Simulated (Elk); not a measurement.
Worked example: self-consistent single point of In (I4/mmm, 1 atom in the cell) in Elk.

Computed with PBE, all-electron FP-LAPW, Elk's shipped species files, APW+lo basis with extra local orbitals run with Elk.

```xyz
1
Lattice="-1.6299 1.6299 2.4824 1.6299 -1.6299 2.4824 1.6299 1.6299 -2.4824" Properties=species:S:1:pos:R:3 pbc="T T T"
In     0.0000     0.0000     0.0000
```

Reference input (self-consistent single point, DFT, PBE, all-electron FP-LAPW, Elk's shipped species files, APW+lo basis with extra local orbitals): xctype = 20; rgkmax = 7.5; swidth = 0.00367493 Ha; ngridk = 7 7 7; gmaxvr = 14 1/bohr; nxlo = 2; lorbcnd = true; lmaxi = 3; maxscl = 100. This run's input differs from it in these lines:

```diff
@@ -21,4 +21,7 @@
 
+stype
+  0
+
 swidth
-  0.00367493
+  0.000367493
 
@@ -42,3 +45,3 @@
 ngridk
-  7 7 7
+  12 12 12
```

Output, abridged:

```
│ Self-consistent loop started │
│ Loop number : 1 │
 total energy                :     -5885.35991794
│ Loop number : 2 │
 total energy                :     -5885.37605309
RMS change in Kohn-Sham potential (target) :   0.8308568600E-01 (  0.1000000000E-05)
Absolute change in total energy (target)   :   0.1613515265E-01 (  0.1000000000E-03)
│ Loop number : 3 │
 total energy                :     -5885.33268856
RMS change in Kohn-Sham potential (target) :   0.8126499611E-01 (  0.1000000000E-05)
Absolute change in total energy (target)   :   0.3933074081E-01 (  0.1000000000E-03)
│ Loop number : 4 │
   [... lines left out ...]
Absolute change in total energy (target)   :   0.5544259420E-03 (  0.1000000000E-03)
│ Loop number : 13 │
 total energy                :     -5883.34768042
RMS change in Kohn-Sham potential (target) :   0.3369087339E-07 (  0.1000000000E-05)
Absolute change in total energy (target)   :   0.1383216077E-03 (  0.1000000000E-03)
│ Loop number : 14 │
 total energy                :     -5883.34768060
RMS change in Kohn-Sham potential (target) :   0.1983160905E-07 (  0.1000000000E-05)
Absolute change in total energy (target)   :   0.3439717511E-04 (  0.1000000000E-03)
Convergence targets achieved

│ Loop number : 15 │

Energies :
 Fermi                       :     0.210334793682
 total energy                :     -5883.34768127

Density of states at Fermi energy :    19.18147449
 (states/Hartree/unit cell)

Estimated indirect band gap :   0.1514506983E-02
 from k-point    133 to k-point     11
Estimated direct band gap   :   0.1346150063E-01
 at k-point     35

Charges :
 core                        :    30.00000000
 valence                     :    19.00000000
 interstitial                :    1.705959980
 muffin-tins (core leakage)
  species :    1 (In)
   atom    1                 :    47.29404002     (  0.1308278353E-03)
 total in muffin-tins        :    47.29404002
 total calculated charge     :    48.99817420
 total charge                :    49.00000000
 error                       :   0.1825803539E-02

│ Self-consistent loop stopped │
```

The run converged in 15 iterations. The count includes the last loop, which Elk runs after its targets are met. 

The starting cell has typed, rounded lattice constants, without a prior relaxation at this level. Its lattice was rescaled by up to half a per cent. Values depend on the basis (sphere radii, cutoffs, local orbitals), which need not be converged. The log's line on a gap gives a spacing of levels on this mesh, which the program prints for metals too. The smearing is narrower than that spacing, so the density of states at the Fermi energy depends on where the mesh points fall and isn't a converged value for indium.
